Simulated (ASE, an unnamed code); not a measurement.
A thermal frame of CoSi2, cell Co32Si64, held well above this temperature first, below the measured melting point of 1599 K (tabulated, unchecked) (supercooled) [in the CHGNet run: it was liquid; mean temperature 1446 K (target 1440 K); density 4.55 g/cm³, volume +9 % from the start crystal's; mean pressure 0.8 GPa against a target of 0], from MD with the machine-learned potential CHGNet 0.3.0 in ASE at 1440 K. Computed with PBEsol (plane waves, PAW; the unnamed code).

- plane-wave cutoff: 420 eV
- k-points: one point, (1/4, 1/4, 1/4)
- Fermi-Dirac width: 0.124 eV
- spin: not polarised; no spin-orbit coupling

A check of the k-sampling: on the last frame of the same run a denser mesh moved the PBE forces by 0.039 eV/Å rms, the static pressure by 0.00 GPa and the free energy by 0 meV/atom.

```
CELL_PARAMETERS angstrom
     11.03698     0.00000     0.00000
      0.00000    11.03698     0.00000
      0.00000     0.00000    11.03698
ATOMIC_POSITIONS crystal
  Co 0.02022 0.98186 0.06754
  Si 0.95841 0.26939 0.38506
  Si 0.25405 0.05961 0.56790
  Co 0.05659 0.13153 0.24818
  Si 0.21659 0.17970 0.33933
  Si 0.12864 0.36234 0.20850
  Co 0.43064 0.20442 0.26758
  Si 0.32479 0.42092 0.03493
  Si 0.53090 0.04497 0.17731
  Co 0.16154 0.30754 0.97871
  Si 0.43200 0.13851 0.45206
  Si 0.31399 0.39751 0.35587
  Co 0.18763 0.86639 0.48850
  Si 0.10953 0.46786 0.86872
  Si 0.31327 0.19841 0.06020
  Co 0.91786 0.42952 0.96709
  Si 0.02752 0.24045 0.85123
  Si 0.18377 0.30029 0.63656
  Co 0.19591 0.85420 0.03731
  Si 0.55909 0.50829 0.74053
  Si 0.35696 0.33031 0.82728
  Co 0.14993 0.11351 0.72393
  Si 0.72914 0.39451 0.28278
  Si 0.18951 0.67319 0.92671
  Co 0.04213 0.80586 0.85601
  Si 0.29731 0.80003 0.33948
  Si 0.98657 0.39670 0.57256
  Co 0.29681 0.01654 0.35753
  Si 0.90281 0.56655 0.11574
  Si 0.91970 0.75010 0.99941
  Co 0.11431 0.52850 0.06166
  Si 0.54078 0.69938 0.22684
  Si 0.20907 0.02676 0.14336
  Co 0.37480 0.01121 0.98435
  Si 0.49843 0.73139 0.42255
  Si 0.48936 0.95692 0.35421
  Co 0.04517 0.60623 0.26802
  Si 0.30820 0.74021 0.61196
  Si 0.37752 0.82281 0.91366
  Co 0.98261 0.82082 0.64126
  Si 0.00935 0.77206 0.41466
  Si 0.40455 0.07846 0.80217
  Co 0.17925 0.50520 0.62489
  Si 0.68464 0.93227 0.69745
  Si 0.37182 0.39288 0.57531
  Co 0.45033 0.59974 0.59752
  Si 0.60649 0.04369 0.93506
  Si 0.36467 0.84988 0.13417
  Co 0.84373 0.79290 0.17372
  Si 0.22218 0.67262 0.16681
  Si 0.55815 0.29447 0.12645
  Co 0.51494 0.40640 0.93277
  Si 0.69905 0.93021 0.07886
  Si 0.45017 0.52023 0.26411
  Co 0.69220 0.97432 0.28133
  Si 0.86582 0.73175 0.79237
  Si 0.79870 0.29581 0.07032
  Co 0.79872 0.09628 0.98260
  Si 0.65142 0.19829 0.32037
  Si 0.88843 0.52412 0.38222
  Co 0.76518 0.10260 0.75695
  Si 0.42261 0.59002 0.90995
  Si 0.18305 0.01878 0.88760
  Co 0.72469 0.30772 0.66811
  Si 0.79966 0.15806 0.56331
  Si 0.68706 0.63195 0.56230
  Co 0.81229 0.10911 0.38149
  Si 0.14945 0.60226 0.45002
  Si 0.97199 0.04770 0.65935
  Co 0.54149 0.36025 0.37946
  Si 0.87712 0.38709 0.76108
  Si 0.04012 0.63929 0.70377
  Co 0.25584 0.50414 0.21834
  Si 0.73363 0.75453 0.35861
  Si 0.49916 0.79723 0.63535
  Co 0.65595 0.56095 0.37197
  Si 0.31206 0.55171 0.75807
  Si 0.89976 0.97716 0.85692
  Co 0.92628 0.37422 0.21718
  Si 0.16239 0.90154 0.70626
  Si 0.71718 0.66221 0.06826
  Co 0.56248 0.80115 0.02423
  Si 0.81716 0.92808 0.48673
  Si 0.88231 0.00351 0.21023
  Co 0.37729 0.19918 0.64844
  Si 0.66094 0.24946 0.84469
  Si 0.70580 0.45009 0.91757
  Co 0.52771 0.88063 0.81551
  Si 0.60420 0.39831 0.56665
  Si 0.55658 0.15305 0.66436
  Co 0.74940 0.56759 0.74702
  Si 0.08846 0.00924 0.39064
  Si 0.04708 0.80660 0.18795
  Co 0.61192 0.86590 0.48589
  Si 0.63745 0.72226 0.85756
  Si 0.99055 0.17346 0.06356
```

Question: Give the forces on atoms 9, 12, 20, 22, 23, 29, 30, 32, 33, 51, 53, 56, 66, 75, 84, 87 (eV/Å), the static pressure (no kinetic part).

Answer: 
| atom | Fx Fy Fz |
|---|---|
| Si9 | -0.468 0.732 -2.508 |
| Si12 | 0.586 -3.634 2.586 |
| Si20 | -0.329 0.360 1.995 |
| Co22 | 0.076 1.967 -0.271 |
| Si23 | 0.100 0.213 -0.428 |
| Si29 | 0.669 -0.466 0.583 |
| Si30 | 0.608 0.355 -0.529 |
| Si32 | 1.025 0.143 -2.802 |
| Si33 | 0.152 0.188 0.735 |
| Si51 | -0.320 0.857 -0.574 |
| Si53 | 2.129 -0.312 1.373 |
| Si56 | -1.200 0.413 -0.971 |
| Si66 | -0.751 0.357 0.229 |
| Si75 | 1.722 0.702 0.946 |
| Si84 | -0.427 0.153 0.051 |
| Si87 | 1.655 1.356 0.615 |
static pressure (no kinetic part): -1.97 GPa
